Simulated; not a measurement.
## BN under a change: N → O

Start from BN in the h-BN type structure (space group P6_3/mmc, No. 194; a = 2.506 Å, c = 6.616 Å; layered, stacked along the Cartesian z axis).

It is then changed as follows: every N is replaced by O; the structure is relaxed again.

The values are results of DFT with PBE-D3(BJ), PAW potentials and a 420 eV plane-wave cutoff, spin-orbit coupling left out, earlier PAW set, not measurements. k-mesh 21×21×7 (Γ-centred); smearing 0.05 eV (Fermi–Dirac), for the changed cell.

```yaml
volume_per_atom: 9.88 Å³ (base 8.99 Å³)
density: 2.25 g/cm³ (base 2.29 g/cm³)
c/a ratio: 2.768 (base 2.640)
shortest_interatomic_distance: 2.777 bohr (base 2.734 bohr)
band_gap: zero (base 4.24 eV)
magnetic_state: ferromagnetic, 1.76 μB per four-atom cell, mostly outside the atomic spheres (sensitive to the mesh) (base not spin-polarised)
largest_site_moment: 0.19 μB, inside the atomic sphere only (base 0.00 μB)
```

Final structure:

```
CELL_PARAMETERS angstrom
      2.54502     0.00000     0.00000
     -1.27251     2.20405     0.00000
      0.00000     0.00000     7.04579
ATOMIC_POSITIONS crystal
  B  0.33333 0.66667 0.25000
  B  0.66667 0.33333 0.75000
  O  0.33333 0.66667 0.75000
  O  0.66667 0.33333 0.25000
```

The magnetic state is the one reached from the starting moments; the BO cell is hypothetical, other orders may lie lower, and small cells can't hold many antiferromagnetic ones. Whether these cells are dynamically stable was not tested.
